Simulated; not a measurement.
Take BeTe in the zinc blende structure (space group F-43m, No. 216) as the base.

```
BeTe
1.0
    0.00000     2.83183     2.83183
    2.83183     0.00000     2.83183
    2.83183     2.83183     0.00000
Te Be
1 1
Direct
  0.75000   0.75000   0.75000
  0.00000   0.00000   0.00000
```

Cartesian axes are those of the cell as printed.

All numbers come from PBE, no spin-orbit coupling.

Before the change:

The valley order is X along ⟨100⟩ 2.03 eV; L along ⟨111⟩ 3.04 eV, the volume per atom is 22.71 Å³ and the electron mass is 1.9 mₑ along k, 0.26 mₑ across (at X).

It is then changed as follows: biaxial strain −3.68 %, plane normal [001], relaxed out of plane (Cartesian); in-plane vectors clamped, the third vector and the atoms free.

Problem. Estimate the effect on the valley order, volume per atom, electron mass and energy relative to the base.

Solution. The valley order (the lowest conduction-band minima on the path, energy above the VBM, named in the base's zone) becomes X along [010] 1.63 eV; X along [001] 2.10 eV; L along [111] 2.87 eV (base: X along ⟨100⟩ 2.03 eV; L along ⟨111⟩ 3.04 eV); the volume per atom decreases by 1.07 Å³, from 22.71 Å³ to 21.64 Å³; the electron mass goes from 1.9 mₑ along k, 0.26 mₑ across (at X) to 1.6 mₑ along k, 0.26 mₑ across (at X); the energy increases by 22 meV/atom.

Spin-orbit coupling, missing from the scalar runs, can matter with Te. The levels and masses belong to the bands next to the band gap. Masses are band curvatures over ±0.01 Å⁻¹ around the edge. Along k means along the line from Γ to the band edge. No phonon test of stability was made.
